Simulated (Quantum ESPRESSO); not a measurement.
Quantum ESPRESSO is run on GeTe (R3m, 2 atoms in the cell), and the run fails. The aim is a self-consistent single point with DFT, PBE, plane waves, PSlibrary PAW (PBE) pseudopotentials.

Cell that was meant: a = 4.4825 Å, b = 4.4825 Å, c = 4.4825 Å, α = 56.81°, β = 56.81°, γ = 56.81°.

Part of the input:

```fortran
    cosAB = 0.547378498537
    nat = 2
    ntyp = 2
    ecutwfc = 8
    ecutrho = 48
    occupations = 'fixed'
    nbnd = 7
/
```

Output (repeated stretches shortened):

```
     Self-consistent Calculation

     iteration #  1     ecut=     8.00 Ry     beta= 0.70

---- Real-time Memory Report at c_bands before calling an iterative solver
            71 MiB given to the printing process from OS
            12 MiB allocation reported by mallinfo(arena+hblkhd)
------------------

     Threshold (ethr) on eigenvalues was too large:
     Diagonalizing with lowered threshold

---- Real-time Memory Report at c_bands before calling an iterative solver
            71 MiB given to the printing process from OS
   [... lines left out ...]

     negative rho (up, down):  5.145E-01 0.000E+00

     total energy              =    -526.78708322 Ry
     estimated scf accuracy    <          2.5E-09 Ry

     iteration #100     ecut=     8.00 Ry     beta= 0.70

---- Real-time Memory Report at c_bands before calling an iterative solver
            77 MiB given to the printing process from OS
            19 MiB allocation reported by mallinfo(arena+hblkhd)
------------------

     negative rho (up, down):  5.145E-01 0.000E+00

     total energy              =    -526.78708321 Ry
     estimated scf accuracy    <          2.2E-09 Ry
     End of self-consistent calculation

     convergence NOT achieved after 100 iterations: stopping

   JOB DONE.
```

Q: Find the mistake and give the fix.

A: The fault is a basis or grid far too coarse for these potentials. Far below the cutoff that the potentials were made for, the basis cannot represent the orbitals near the nuclei, and energies, forces and above all the stress go wrong. To fix it, restore the cutoff that the potentials need and check convergence. The run ended unconverged after 100 iterations.

An input that runs soundly differs in these lines (not the only fix; some lines may just follow from the change or write a value another way):
```diff
-    ecutwfc = 8
-    ecutrho = 48
+    ecutwfc = 40
+    ecutrho = 240
```

With that input, the run converged in 8 iterations: free energy E − TS -7166.6635 eV; top of the valence band (on the code's own zero) 5.30 eV; gap on the k-point mesh 0.72 eV; pressure -1.34 GPa; largest force (vector length) 0.004 eV/Å (DFT, PBE, plane waves, PSlibrary PAW (PBE) pseudopotentials).

On the sound input: the starting cell comes from a database of computed structures (which also holds hypothetical and non-ambient phases and stackings), without a prior relaxation at this level. Its lattice was rescaled by a random factor within 2.5 % of one. Spin-orbit coupling is off. The shifted mesh does not hold Γ, so a gap read on it misses any band edge there.
